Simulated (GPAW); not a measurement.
A self-consistent single point of FeS2 (Pnnm, 6 atoms in the cell) with GPAW.

Computed with PBEsol, GPAW PAW datasets PBEsol (made by gpaw-setup) (plane waves; GPAW).

```
CELL_PARAMETERS angstrom
      4.48802     0.00000     0.00000
      0.00000     5.47262     0.00000
      0.00000     0.00000     3.42533
ATOMIC_POSITIONS crystal
  Fe 0.50000 0.50000 0.50000
  Fe 0.00000 0.00000 0.00000
  S  0.29959 0.87818 0.50000
  S  0.70041 0.12182 0.50000
  S  0.79959 0.62182 0.00000
  S  0.20041 0.37818 0.00000
```

Reference input (self-consistent single point, DFT PBE, plane waves, GPAW PAW datasets PBE (gpaw-data 1.0.1)): mode = pw; ecut = 850 eV; xc = PBE; kpts = 4 4 5; mesh shift (steps) = 0 0 0; occupations.name = methfessel-paxton; occupations.width = 0.01 eV; occupations.order = 0; nbands = -4; convergence.density = 1e-05 e/electron; convergence.energy = 1e-05 eV/electron; convergence.bands = -2. This run's input differs from it in these lines:

```diff
@@ -17,3 +17,3 @@
 calc = GPAW(mode=PW(850),
-            xc='PBE',
+            xc='PBEsol',
             kpts={'size': (4, 4, 5), 'gamma': True},
```

Its files differ too (potentials: GPAW PAW datasets PBEsol (made by gpaw-setup)).

The program printed (abridged):

```
     iter     time        total  log10-change:
                         energy   eigst   dens
iter:   1 --:--:--   -42.631467   +0.70
iter:   2 --:--:--   -41.636826   -0.01  -1.00
iter:   3 --:--:--   -41.136600   -0.12  -1.06
iter:   4 --:--:--   -41.156801   -0.27  -1.19
iter:   5 --:--:--   -40.852754   -1.17  -1.43
   [... 16 lines left out ...]
iter:  22 --:--:--   -40.854033   -3.04  -2.50
iter:  23 --:--:--   -40.849833   -2.95  -2.49
iter:  24 --:--:--   -40.848998   -3.17  -2.86
iter:  25 --:--:--   -40.848995   -3.41  -3.13
iter:  26 --:--:--   -40.849040c  -3.57  -3.17
iter:  27 --:--:--   -40.849030c  -3.62  -3.20
   [... lines left out ...]
iter:  46 --:--:--   -40.849007c  -5.06  -4.88
iter:  47 --:--:--   -40.849007c  -5.08  -4.95
iter:  48 --:--:--   -40.849007c  -5.06  -5.08c
iter:  49 --:--:--   -40.849007c  -5.16  -5.26c
iter:  50 --:--:--   -40.849007c  -5.34  -5.36c
iter:  51 --:--:--   -40.849007c  -5.38  -5.59c
iter:  52 --:--:--   -40.849007c  -5.32  -5.62c
   [... 30 lines left out ...]
iter:  83 --:--:--   -40.849007c  -7.17  -8.65c
iter:  84 --:--:--   -40.849007c  -6.99  -8.66c
iter:  85 --:--:--   -40.849007c  -7.34  -8.68c
iter:  86 --:--:--   -40.849007c  -7.39  -8.77c
iter:  87 --:--:--   -40.849007c  -7.42c -8.81c
Converged after 87 iterations.

Dipole moment: (-0.000002, 0.000002, -0.000000) |e|*Ang

Energy contributions relative to reference atoms: (reference = -112535.096520)

Kinetic:        +10.112891
Potential:       -8.599682
External:        +0.000000
XC:             -43.085069
Entropy (-ST):   +0.000000
Local:           +0.722854
SIC:             +0.000000
--------------------------
Free energy:    -40.849007
Extrapolated:   -40.849007

Showing only first 2 kpts
 Kpt  Band  Eigenvalues  Occupancy
  0    18      8.27508    2.00000
  0    19      8.43797    2.00000
  0    20     10.12866    0.00000
  0    21     10.25450    0.00000

  1    18      8.75076    2.00000
  1    19      8.83638    2.00000
  1    20     10.35297    0.00000
  1    21     10.50312    0.00000

Fermi level: 9.44798

Gap: 0.787 eV
Transition (v -> c):
   [... lines left out ...]
Direct gap: 0.998 eV
   [... lines left out ...]
  0 Fe    0.00000    0.00000    0.00000
  1 Fe    0.00000    0.00000    0.00000
  2 S    -0.41926   -0.18834    0.00000
  3 S     0.41926    0.18834    0.00000
  4 S    -0.41926    0.18834    0.00000
  5 S     0.41926   -0.18834    0.00000

Stress tensor:
     0.061598     0.000000     0.000000
     0.000000     0.064708     0.000000
     0.000000     0.000000     0.067048
Stress (GPa, Voigt): [ 9.8692 10.3674 10.7422  0.      0.      0.    ]
```

The run converged in 87 iterations. GPAW prints stress with tension positive. Against the reference run the pressure goes from -3.73 to -10.33 GPa, the largest force goes from 0.338 to 0.460 eV/Å and the gap on the mesh goes from 0.868 to 0.787 eV.

The starting cell comes from a database of computed structures (which also holds hypothetical and non-ambient phases and stackings), without a prior relaxation at this level. Its lattice was rescaled by a random factor within 2.5 % of one. With a pressure of about -10 GPa the cell is away from its equilibrium volume at this level.

Cost on one core of a shared machine: roughly 2 min.
